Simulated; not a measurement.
Consider a periodic stack without vacuum, fcc La (0 0 1) on silicon (0 0 1) (film strained to the substrate, started from cuts of the bulks and a machine-learned relaxation; slabs Si12 and La4, which can lie off the formulas): substrate slab Si12, film La4, surface cells [[1, 0], [1, 1]] and [[1, 0], [1, 1]], film strained by +3.5 and +3.5 %, outermost planes Si/Si and La/La as cut, which need not be the usual terminations and can put a slab off its formula. Its start:

```yaml
crystal:
  lattice:
    - [3.86787, 0.00000, 0.25807]
    - [0.00000, 3.86787, -0.13517]
    - [0.50872, 0.66683, 25.35509]
  atoms:
    - { symbol: Si, position: [0.21388, 0.85855, 0.07307] }
    - { symbol: Si, position: [0.74413, 0.86715, 0.01658] }
    - { symbol: Si, position: [0.66686, 0.35734, 0.18134] }
    - { symbol: Si, position: [0.19413, 0.36038, 0.12720] }
    - { symbol: Si, position: [0.11703, 0.85572, 0.28883] }
    - { symbol: Si, position: [0.64450, 0.85814, 0.23511] }
    - { symbol: Si, position: [0.56621, 0.35480, 0.39639] }
    - { symbol: Si, position: [0.09374, 0.35638, 0.34264] }
    - { symbol: Si, position: [0.01646, 0.85595, 0.50422] }
    - { symbol: Si, position: [0.54387, 0.85638, 0.45005] }
    - { symbol: Si, position: [0.46604, 0.35108, 0.61484] }
    - { symbol: Si, position: [0.99615, 0.35702, 0.55833] }
    - { symbol: La, position: [0.38311, 0.35681, 0.76207] }
    - { symbol: La, position: [0.94182, 0.85381, 0.66045] }
    - { symbol: La, position: [0.26855, 0.36422, 0.97073] }
    - { symbol: La, position: [0.82706, 0.86517, 0.86875] }
```

The start was prepared with a machine-learned potential, and the result is one local minimum, with the in-plane cell held and forces under 0.04 eV/Å; the film can end far from its bulk form.

All values below come from PBE (plane waves to 420 eV, PAW). Scalar-relativistic, without spin–orbit coupling; the runs are not spin-polarised; PBE gaps are too small against experiment. Its k-point mesh 8×8×1, Fermi–Dirac width 0.05 eV.

Predict the relaxed interface.


| Quantity | Result |
|---|---|
| interface area | 15.0 Å² |
| period | 24.63 Å |
| heights between the nearest atoms of the two slabs at the two interfaces | 1.16 and 1.16 Å |
| La–Si contacts across the interfaces within 1.22 times the sum of covalent radii | 14, mean 3.13 Å |
| estimate of the barrier | withheld, since the Fermi level falls at or inside a band of the host, which a slab this thin can't settle |
